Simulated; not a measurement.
Base system: Na in the bcc (W type) structure (space group Im-3m, No. 229; a = 4.1968 Å).

(Cell as relaxed with PBE.)

Levels (PAW, earlier PAW set): PBE (420 eV, no spin-orbit coupling); r2SCAN (500 eV, no spin-orbit coupling).

Each level relaxes its own structure.

| base | PBE | r2SCAN |
|---|---|---|
| volume per atom | 36.96 Å³ | 37.64 Å³ |
| lattice parameter a | 4.197 Å | 4.222 Å |
| band gap | zero | zero |

One thing is altered: K replaces 25.0 % of the Na, ordered in a cell of 4 atoms (starting symmetry Immm) and fully relaxed.

```tsv
quantity	PBE	r2SCAN
shortest interatomic distance	3.671 Å	[?]
mixing energy (to 0.01 eV only: unlike meshes or grids)	+0.02 eV/atom	[?]
deviation of the volume from the linear (Vegard-type) interpolation	-2.1 %	[?]
band gap	zero	[?]
```

What does r2SCAN give?


- shortest interatomic distance, r2SCAN: 3.705 Å
- mixing energy (to 0.01 eV only: unlike meshes or grids), r2SCAN: +0.03 eV/atom
- deviation of the volume from the linear (Vegard-type) interpolation, r2SCAN: -2.3 %
- band gap, r2SCAN: zero

PBE's shortest interatomic distance lies 0.034 Å below r2SCAN's (0.9 %); PBE's deviation of the volume from the linear lies 0.2 % above r2SCAN's; the two agree on the band gap. Neither level is exact; r2SCAN is the comparison here, not a measurement.

These are small ordered cells, not random alloys; other orderings at the same x differ. Whether these cells are dynamically stable was not tested.
